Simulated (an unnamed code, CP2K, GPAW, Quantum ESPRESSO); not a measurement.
# InSe (P6_3/mmc, 8 atoms in the cell) computed with different codes at matched settings

Self-consistent single point.

```
CELL_PARAMETERS angstrom
      4.10236     0.00000     0.00000
     -2.05118     3.55274     0.00000
      0.00000     0.00000    17.68987
ATOMIC_POSITIONS crystal
  In 0.33333 0.66667 0.33030
  In 0.66667 0.33333 0.66970
  In 0.66667 0.33333 0.83030
  In 0.33333 0.66667 0.16970
  Se 0.33333 0.66667 0.59732
  Se 0.66667 0.33333 0.40268
  Se 0.66667 0.33333 0.09732
  Se 0.33333 0.66667 0.90268
```

Shared settings, as the unnamed code writes them: kpoints.mp_grid.grid = 5 5 1; scf.occupations.method = fermi_dirac; scf.occupations.width = 0.01 eV. Potentials and cutoffs stand in the table.

```csv
code,model,pressure (GPa),largest force (eV/Å),gap on the mesh (eV),cutoff
Quantum ESPRESSO,"PBEsol, GBRV 1.5 ultrasoft (PBESOL) pseudopotentials",-3.00,0.321,0.316,40 Ry
GPAW,"PBEsol, GPAW PAW datasets PBEsol (made by gpaw-setup)",-2.68,0.341,0.327,600 eV
CP2K,"PBEsol, GPW, DZVP-MOLOPT-SR-GTH basis, GTH-PBE potentials (GTH_POTENTIALS)",-1.75,0.152,0.281,grid 500 Ry
unnamed code,"PBEsol, PAW files made with PBE",-2.50,0.321,0.331,default
```

Size of the force on each atom (eV/Å): Sizes of forces hide their directions.

```json
[
 {"code": "Quantum ESPRESSO", "In1": "0.051", "In2": "0.051", "In3": "0.051", "In4": "0.051", "Se5": "0.321", "Se6": "0.321", "Se7": "0.321", "Se8": "0.321"},
 {"code": "GPAW", "In1": "0.044", "In2": "0.044", "In3": "0.044", "In4": "0.044", "Se5": "0.341", "Se6": "0.341", "Se7": "0.341", "Se8": "0.341"},
 {"code": "CP2K", "In1": "0.078", "In2": "0.078", "In3": "0.078", "In4": "0.078", "Se5": "0.152", "Se6": "0.152", "Se7": "0.152", "Se8": "0.152"},
 {"code": "unnamed code", "In1": "0.057", "In2": "0.057", "In3": "0.057", "In4": "0.057", "Se5": "0.321", "Se6": "0.321", "Se7": "0.321", "Se8": "0.321"}
]
```

Gaps are read on the mesh.

The spread over the programs that give each value: pressure within 1.25 GPa; largest force within 0.189 eV/Å; gap on the mesh within 0.050 eV.

CP2K uses small atom-centred bases, whose incompleteness enters pressures, forces and empty levels differently from a plane-wave cutoff. The unnamed code's pressure is given at a fixed set of plane waves, as the other plane-wave codes print theirs. In the force vectors, CP2K (by 0.169) lies more than 0.08 eV/Å from the median of the plane-wave programs.

The starting cell comes from a database of computed structures (which also holds hypothetical and non-ambient phases and stackings), without a prior relaxation at this level. Its lattice was rescaled by a random factor within 2.5 % of one.

Left out of this page: ABINIT (with a known weakness of the program).

Keys are those of the unnamed code.
